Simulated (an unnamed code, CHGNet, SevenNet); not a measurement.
**YOF (R-3m, No. 166, 6 atoms in the primitive cell; a and c are those of the hexagonal cell, three times as large; start mp-3637): properties by level of theory**

```
level (code)     lattice constant a (Å)  c axis length (Å)
---------------  ----------------------  -----------------
CHGNet 0.3.0                      3.829             19.186
SevenNet-0                        3.832             19.147
SevenNet-l3i5                     3.834             19.175
PBEsol (unnamed code)                   3.774             18.819
```

Caveats: the relaxation could not lower the start's symmetry, so the cell can be a saddle point above a distorted one (CHGNet 0.3.0, SevenNet-0, SevenNet-l3i5, PBEsol). The unnamed code's density-functional and Hartree–Fock values are scalar-relativistic unless marked +SOC, with PAW data made under PBE.

Static lattice: no zero-point or thermal effects.

A start named mp-… is a Materials Project structure, which need not be a measured phase.

The unnamed code is a first-principles code.
